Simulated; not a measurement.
**PBE against r2SCAN: Mg3Sb2, pressure 1.8 GPa**

Base system: Mg3Sb2 (space group P-3m1, No. 164; a = 4.596 Å, c = 7.272 Å).

(Cell as relaxed with PBE.)

Levels (PAW): PBE (420 eV, no SOC); r2SCAN (500 eV, without spin-orbit coupling).

Each level relaxes its own structure.

```tsv
base	PBE	r2SCAN
volume per atom	26.60 Å³	26.18 Å³
lattice parameter a	459.6 pm	456.7 pm
band gap	0.15 eV	0.61 eV
```

The change: a hydrostatic pressure of 1.8 GPa.

| quantity | PBE | r2SCAN |
|---|---|---|
| shortest interatomic distance | 281.8 pm | 279.2 pm |
| band gap | 0.17 eV | 0.55 eV |
| shift of the gap caused by the change | +0.02 eV | -0.05 eV |
| valence-band top at Γ (three highest levels, from the VBM) | 0.00, -0.43, -0.43 eV | 0.00, -0.45, -0.45 eV |

PBE's shortest interatomic distance lies 2.6 pm above r2SCAN's (0.9 %); PBE's band gap lies 0.386 eV below r2SCAN's; PBE's shift of the gap caused by the change lies 0.07 eV above r2SCAN's. Neither level is exact; r2SCAN is the comparison here, not a measurement.

Spin-orbit coupling, missing from the scalar runs, can matter with Sb. Load acts through the strain it causes; cell and atoms are relaxed under it. No phonon test of stability was made. The zero or small gap of Mg3Sb2 can change with the level of theory.
